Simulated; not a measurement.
**Point defect Ge vacancy + Ge vacancy in germanium**

Calculation: PBE, PAW (plane waves to 420 eV). The supercell holds 64 host sites (2×2×2 repeats of a cell of 8 atoms), with a 2×2×2 shifted k-point sampling for the final energies. Sites at the start: the Ge site; Ge 2.49 Å away. Finite-size and sampling errors can reach tenths of an eV here. PBE closes or nearly closes this host's gap, so even the neutral cell can hold carriers in host bands. Spin–orbit coupling is left out. Each state is the lowest found from its start.

Formation energies E_f are those of the neutral cell. Chemical conditions: host crystal and elements as references (Δμ(Ge) = 0.00 eV; only phases computed here count, gases as isolated molecules at 0 K). Reference phases: Ge: germanium.

The name describes the start.

```
charge         moment (μB)  point group  largest move off a lattice site (Å)  E_f, host crystal and elements as references (eV)  above the lowest spin state (eV)
------  ------------------  -----------  -----------------------------------  -------------------------------------------------  --------------------------------
0       not spin-polarised          D3d                                 0.39                                               3.58                              0.00
0                      0.0          D3d                                 0.39                                               3.58                              0.00
```

Point groups are those of the whole cell at tolerances of 0.03 and 0.1 Å ("near" where only the looser one holds); none is given for unsettled states.

Starting moments that weren't kept: charge 0 began with 2 μB and ended with 0.0.

All states together cost about 5 core-hours (a rough figure).
